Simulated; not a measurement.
For cotunnite HfO2 (model structure), PBEsol (plane waves, PAW) gives:

volume per atom: 9.79 Å³/atom
enthalpy of formation: -3.474 eV/atom

Task: What does r²SCAN (PAW) give for the same quantities?

Result: 
- equilibrium volume per atom: 9.91 Å³/atom (grows by 1.2 %)
- formation enthalpy: -3.686 eV/atom (moves by -0.212 eV/atom)

Changes are worked out from the printed values.

Unless a cell is named, each level is at its own relaxed cell (PBEsol 9.79, r²SCAN 9.91 Å³/atom).

Levels without +SOC leave out spin–orbit coupling, which shifts energies and cells of such heavy elements.

The program's density-functional and Hartree–Fock values are scalar-relativistic unless marked +SOC, with PAW data made under PBE.

Cotunnite HfO2 is a known high-pressure phase. The model structure here was built from the prototype and relaxed at zero pressure, where this phase is not the ground state.
